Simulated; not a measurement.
A 72-atom cell of Zn(O,S) started in the wurtzite structure, site fractions O 0.917, S 0.083, short-range order -0.09 among the nearest mixed sites of the first mixed sublattice (0 is random, a negative value favours unlike neighbours), space group Cm at the end. The mixed sublattice has 36 sites.

The mixing enthalpy is taken against the end members in the wurtzite type (which need not be the stable form of ZnS), relaxed in the same cell and mesh.

The numbers are results of PBE (plane waves to 420 eV, PAW), not measurements. No spin–orbit coupling; PBE gaps are too small against experiment. Its k-point mesh 2×2×2, Fermi–Dirac width 0.01 eV.

| cell | energy at zero smearing (eV) |
|---|---|
| ZnO | -139926.431 |
| ZnS | -152018.179 |
| Zn12O11S | -140932.212 |

Problem. Work out the mixing enthalpy per mixed site and the interaction parameter Ω of a regular solution.

Solution. With x = 3/36 of the second end member, ΔH = [-140932.212 − 33/36 × (-139926.431) − 3/36 × (-152018.179)] / 36 = 51.8 meV against the separate end members. Ω = ΔH / x(1 − x) = 678 meV.
